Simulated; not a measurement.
The parent structure is a 24-atom supercell of BeSe in the zinc blende structure (space group F-43m, No. 216) at its relaxed geometry.

```xyz
24
Lattice="0.0000 5.1289 5.1289 5.1289 -5.1289 5.1289 5.1289 5.1289 0.0000" Properties=species:S:1:pos:R:3 pbc="T T T"
Se     3.8467     3.8467     3.8467
Se     1.2822     1.2822     3.8467
Se     6.4111     3.8467     6.4111
Se     3.8467     1.2822     6.4111
Se     8.9756     3.8467     8.9756
Se     6.4111     1.2822     8.9756
Se     3.8467     1.2822     1.2822
Se     6.4111     3.8467     1.2822
Se     6.4111     1.2822     3.8467
Se     3.8467    -1.2822     3.8467
Se     8.9756     1.2822     6.4111
Se     6.4111    -1.2822     6.4111
Be     0.0000     0.0000     0.0000
Be     2.5645     2.5645     0.0000
Be     2.5645     0.0000     2.5645
Be     5.1289     2.5645     2.5645
Be     5.1289     0.0000     5.1289
Be     7.6934     2.5645     5.1289
Be     0.0000     2.5645     2.5645
Be     2.5645     5.1289     2.5645
Be     2.5645     2.5645     5.1289
Be     5.1289     5.1289     5.1289
Be     5.1289     2.5645     7.6934
Be     7.6934     5.1289     7.6934
```

Computed with plane-wave PAW DFT at the PBEsol level (unnamed code 420 eV), no SOC.

For the base:

- Gap of the supercell = 2.47 eV

The change: a neutral Ca on a Be site, atoms relaxed at fixed cell, starting from a slightly rattled geometry.

Q: Predict the new total moment of the cell.

A: The total moment of the cell comes out as 0.0 μB.

Q: What happens to the largest displacement of a host atom from its site in the perfect cell?

A: The largest displacement of a host atom from its site in the perfect cell comes out as 0.74 Å.

Q: Predict the new gap of the supercell.

A: The gap of the supercell shrinks by 0.323 eV (2.47 eV → 2.14 eV).

The cell is small, so the values are those of an ordered compound at a high defect concentration; dilute-limit values will differ. The defect cell was run spin-polarised and ends with 0.0 μB, as expected for Ca, which has the same valence as Be and leaves all shells closed.
